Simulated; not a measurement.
The parent structure is Ag in the fcc (Cu type) structure (space group Fm-3m, No. 225; relaxed with 0.1 eV smearing).

```xyz
1
Lattice="0.0000 2.0742 2.0742 2.0742 0.0000 2.0742 2.0742 2.0742 0.0000" Properties=species:S:1:pos:R:3 pbc="T T T"
Ag     0.0000     0.0000     0.0000
```

Cartesian axes are those of the cell as printed.

Method: PBE, PAW, 420 eV (no SOC).

Before the change:

| Item | Value |
|---|---|
| Pressure | 0.0 GPa |
| Shortest interatomic distance | 2.933 Å |

One thing is altered: the cell is stretched by 0.99 % along x with no lateral relaxation; the atoms relax in the strained cell.

Q: Predict the new energy relative to the base.

A: The energy grows by 0.6 meV/atom.

Q: Estimate the effect on the pressure.

A: The pressure (mean of the normal stresses, compression positive) goes from zero to -0.9 GPa.

Q: How does this affect the shortest interatomic distance?

A: The shortest interatomic distance stays 2.933 Å.

No phonon test of stability was made.
